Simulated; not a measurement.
# Response to strain in NaF

The reference is NaF in the rock salt structure (space group Fm-3m, No. 225; a = 4.6291 Å).

Strains are applied to the cell and any free atomic positions relax.

Calculations: PBEsol (PAW; 420 eV plane waves; scalar-relativistic without spin-orbit coupling).

```
isotropic strain (%)  pressure (GPa)
--------------------  --------------
-2.5                             4.4
-2                               3.4
-1.5                             2.4
0                                0.0
0.5                             -0.7
1.5                                ?
2                               -2.5
2.5                             -3.0
3                               -3.5
```

### Question
Fit P = P₀ − Bδ + Cδ² with δ = (1 + ε)³ − 1 to the rows shown and predict the withheld row.

### Answer
Least squares on the printed values gives P₀ = 0.0 GPa, B = 49.7 GPa, C = 134 GPa (largest residual 0.1 GPa); this predicts -2.0 GPa, and the run gives -2.0 GPa, in agreement.

Stability against distortions was not tested.
